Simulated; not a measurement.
**Competing hops of interstitial Mg in rutile TiO2, charge state +2**

Defect: interstitial Mg in rutile TiO2, charge state +2. Computed with PBE, PAW (plane waves to 420 eV).

72-site cell at the relaxed PBE lattice, one k-point at (0.250, 0.250, 0.250), smearing 0.01 eV, spin-restricted, no finite-size correction. Energies are static. The charge state is imposed; whether it is stable for some Fermi level was not computed. Sites that were not tried may lie lower.

Barriers: single points on a 2×2×2 k-point mesh shifted by half a step at the bands' geometries.

```csv
Route,Start site over the lowest site run (eV),Hop (Å),Forward barrier (eV),Backward barrier (eV),Neighbours at the start,Neighbours at the saddle,Saddle order,"Forward, on the band's own sampling (eV)"
one Mg atom jumps by itself,0.00,1.46,0.28,0.28,"2 O at 1.89, 4 O at 2.10 Å",4 O at 1.91 Å,"not checked, on a symmetry element",0.25
```

Paths come from nudged elastic bands with a climbing image.  A band can be held on a symmetry element, so unchecked saddle points there may be too high. A further band (several atoms move together, Mg the farthest, 3.27 Å) gave 0.96 eV forward on its own sampling, 0.96 eV above the lowest site run, but a shoulder points to a second hump between its images, so it is not taken as a result.

The whole set of runs took around 2.1 core-hours (rough).
